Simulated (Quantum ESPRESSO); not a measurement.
A self-consistent single point of SrFe₂As₂ (I4/mmm, 5 atoms in the cell) with Quantum ESPRESSO

Method of the run: PBEsol, PSlibrary ultrasoft (PBE) pseudopotentials (plane waves; Quantum ESPRESSO).

The input file:

```fortran
&CONTROL
 calculation = 'scf'
 prefix = 'Sr(FeAs)2'
 outdir = './tmp/'
 pseudo_dir = './'
 tprnfor = .true.
 tstress = .true.
/
&SYSTEM
 ibrav = 7
 celldm(1) = 7.415455388
 celldm(3) = 2.97422587148
 nat = 5
 ntyp = 3
 ecutwfc = 55
 ecutrho = 385
 occupations = 'smearing'
 smearing = 'gaussian'
 degauss = 0.0147
 input_dft = 'pbesol'
/
&ELECTRONS
 conv_thr = 1e-10
/
ATOMIC_SPECIES
Sr    87.6200  Sr.pbe-spn-rrkjus_psl.1.0.0.UPF
Fe    55.8450  Fe.pbe-n-rrkjus_psl.1.0.0.UPF
As    74.9216  As.pbe-n-rrkjus_psl.1.0.0.UPF
ATOMIC_POSITIONS {crystal}
Sr    0.000000000    0.000000000    0.000000000
Fe   -0.500000000    0.750000000    0.250000000
Fe   -0.500000000    0.250000000    0.750000000
As    0.000000000    0.649000000    0.649000000
As    0.000000000    0.351000000    0.351000000
K_POINTS {automatic}
6 6 6  0 0 0
```

Log, with long lists cut:

```
     file Fe.pbe-n-rrkjus_psl.1.0.0.UPF: wavefunction(s)  3D renormalized
     G-vector sticks info
     --------------------
     sticks:   dense  smooth     PW     G-vecs:    dense   smooth      PW
     Sum        2647    1507    491                77257    33365    6177

     bravais-lattice index     =            7
     lattice parameter (alat)  =       7.4155  a.u.
     unit-cell volume          =     606.3975 (a.u.)^3
     number of atoms/cell      =            5
     number of atomic types    =            3
     number of electrons       =        36.00
     number of Kohn-Sham states=           22
     kinetic-energy cutoff     =      55.0000  Ry
     charge density cutoff     =     385.0000  Ry
     scf convergence threshold =      1.0E-10
     mixing beta               =       0.7000
     number of iterations used =            8  plain     mixing
     Exchange-correlation= PBESOL
                           (   1   4  10   8   0   0   0)

     crystal axes: (cart. coord. in units of alat)
               a(1) = (   0.500000  -0.500000   1.487113 )
               a(2) = (   0.500000   0.500000   1.487113 )
               a(3) = (  -0.500000  -0.500000   1.487113 )

     reciprocal axes: (cart. coord. in units 2 pi/alat)
               b(1) = (  1.000000 -1.000000  0.000000 )
               b(2) = (  0.000000  1.000000  0.336222 )
               b(3) = ( -1.000000  0.000000  0.336222 )

     ./Sr.pbe-spn-rrkjus_psl.1.0.0.UPF
     Pseudo is Ultrasoft + core correction, Zval = 10.0
     Using radial grid of 1221 points,  6 beta functions with:
     Q(r) pseudized with 0 coefficients

     ./Fe.pbe-n-rrkjus_psl.1.0.0.UPF
     Pseudo is Ultrasoft + core correction, Zval =  8.0
     Using radial grid of 1191 points,  6 beta functions with:
     Q(r) pseudized with 0 coefficients

     ./As.pbe-n-rrkjus_psl.1.0.0.UPF
     Pseudo is Ultrasoft + core correction, Zval =  5.0
     Using radial grid of 1209 points,  4 beta functions with:
     Q(r) pseudized with 0 coefficients

     atomic species   valence    mass     pseudopotential
     Sr               10.00    87.62000     Sr( 1.00)
     Fe                8.00    55.84500     Fe( 1.00)
     As                5.00    74.92160     As( 1.00)

     16 Sym. Ops., with inversion, found

   Cartesian axes

     site n.     atom                  positions (alat units)
         1        Sr     tau(   1) = (   0.0000000   0.0000000   0.0000000  )
         2        Fe     tau(   2) = (   0.0000000   0.5000000   0.7435565  )
         3        Fe     tau(   3) = (  -0.5000000   0.0000000   0.7435565  )
         4        As     tau(   4) = (   0.0000000   0.0000000   1.9302726  )
         5        As     tau(   5) = (   0.0000000   0.0000000   1.0439533  )

     number of k points=    30  Gaussian smearing, width (Ry)=  0.0147
                       cart. coord. in units 2pi/alat
        k(    1) = (   0.0000000   0.0000000   0.0000000), wk =   0.0092593
        k(    2) = (  -0.1666667   0.0000000   0.0560370), wk =   0.0740741
        k(    3) = (  -0.3333333   0.0000000   0.1120740), wk =   0.0740741
   [... 27 lines left out ...]

     Dense  grid:    77257 G-vectors     FFT dimensions: (  80,  80,  80)

     Smooth grid:    33365 G-vectors     FFT dimensions: (  60,  60,  60)

     Initial potential from superposition of free atoms

     starting charge      35.9911, renormalised to      36.0000

     Self-consistent Calculation

     iteration #  1     ecut=    55.00 Ry     beta= 0.70
     Davidson diagonalization with overlap
     ethr =  1.00E-02,  avg # of iterations =  2.4

     total energy              =    -232.47379834 Ry
     estimated scf accuracy    <       0.38554199 Ry

     iteration #  2     ecut=    55.00 Ry     beta= 0.70
     Davidson diagonalization with overlap
     ethr =  1.07E-03,  avg # of iterations =  8.5

     total energy              =    -231.28013001 Ry
     estimated scf accuracy    <      17.70277660 Ry

     iteration #  3     ecut=    55.00 Ry     beta= 0.70
     Davidson diagonalization with overlap
     ethr =  1.07E-03,  avg # of iterations =  6.2

     total energy              =    -232.73194968 Ry
     estimated scf accuracy    <       0.18128049 Ry

   [... 9 blocks of this kind left out ...]

     iteration # 13     ecut=    55.00 Ry     beta= 0.70
     Davidson diagonalization with overlap
     ethr =  2.03E-12,  avg # of iterations =  2.8

     total energy              =    -232.75229783 Ry
     estimated scf accuracy    <          1.2E-10 Ry

     iteration # 14     ecut=    55.00 Ry     beta= 0.70
     Davidson diagonalization with overlap
     ethr =  3.35E-13,  avg # of iterations =  1.8

     End of self-consistent calculation

          k = 0.0000 0.0000 0.0000 (  4187 PWs)   bands (ev):

   -24.9604  -7.0415  -6.9803  -6.9803  -2.4711  -0.4483   4.7776   6.5856
     6.8854   6.8854   7.4588   7.4588   7.9119   9.6506   9.6825  10.2392
    10.3354  10.3354  10.9783  11.1534  13.1102  13.1102

          k =-0.1667 0.0000 0.0560 (  4178 PWs)   bands (ev):

   -24.9562  -7.0718  -7.0263  -6.9720  -2.2314  -0.5120   5.0597   6.4235
     6.6979   6.8624   7.0781   7.4190   8.0746   9.5677   9.7469  10.0610
    10.1253  10.1474  10.9872  11.1826  12.6893  12.7400

   [... 28 blocks of this kind left out ...]

     the Fermi energy is    10.3814 ev

!    total energy              =    -232.75229783 Ry
     estimated scf accuracy    <          1.7E-11 Ry
     smearing contrib. (-TS)   =      -0.00455613 Ry
     internal energy E=F+TS    =    -232.74774170 Ry

     The total energy is F=E-TS. E is the sum of the following terms:
     one-electron contribution =     -24.06347748 Ry
     hartree contribution      =      41.37993814 Ry
     xc contribution           =    -102.26414483 Ry
     ewald contribution        =    -147.80005754 Ry

     convergence has been achieved in  14 iterations

     Forces acting on atoms (cartesian axes, Ry/au):

     atom    1 type  1   force =     0.00000000    0.00000000   -0.00000000
     atom    2 type  2   force =     0.00000000    0.00000000    0.00000000
     atom    3 type  2   force =     0.00000000    0.00000000    0.00000000
     atom    4 type  3   force =     0.00000000    0.00000000   -0.01286811
     atom    5 type  3   force =     0.00000000    0.00000000    0.01286811

     Total force =     0.018198     Total SCF correction =     0.000006

          total   stress  (Ry/bohr**3)                   (kbar)     P=      -10.25
  -0.00005047  -0.00000000  -0.00000000           -7.42       -0.00       -0.00
  -0.00000000  -0.00005047   0.00000000           -0.00       -7.42        0.00
  -0.00000000   0.00000000  -0.00010810           -0.00        0.00      -15.90

   JOB DONE.
```

The run converged in 14 iterations.

The starting cell comes from a database of computed structures (which also holds hypothetical and non-ambient phases and stackings), without a prior relaxation at this level. Spin polarisation is off, so a magnetic state, if there is one, cannot be reached.

Cost on one core of a shared machine: roughly 70 s.
